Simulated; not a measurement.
A periodic cell of Li (bcc) whose third vector is tilted, so that it holds one planar fault; atoms relaxed along the normal.

```xyz
8
Lattice="3.4355 0.0000 0.0000 0.0000 3.4355 0.0000 0.8589 0.0000 13.7420" Properties=species:S:1:pos:R:3 pbc="T T T"
Li     0.0000     0.0000    12.7379
Li     1.7177     1.7177     1.0041
Li     0.0000     0.0000     2.6750
Li     1.7177     1.7177     4.3440
Li     0.0000     0.0000     6.0247
Li     1.7177     1.7177     7.7173
Li     0.0000     0.0000     9.3980
Li     1.7177     1.7177    11.0669
```

k-points: Γ-centred 12×12×3 mesh; occupations: Fermi-Dirac, 0.10 eV; spin polarisation not allowed. Spin-orbit coupling is left out.

Task: By how much is the crystal slipped, and what fault energy does the program with PBE give against the unslipped cell?

Result: On the {100} plane the upper crystal moved by 3/12 of <100>, a shift of (0.86, 0.00) Å; the fault energy is 201 mJ/m² at the held height of the stack.
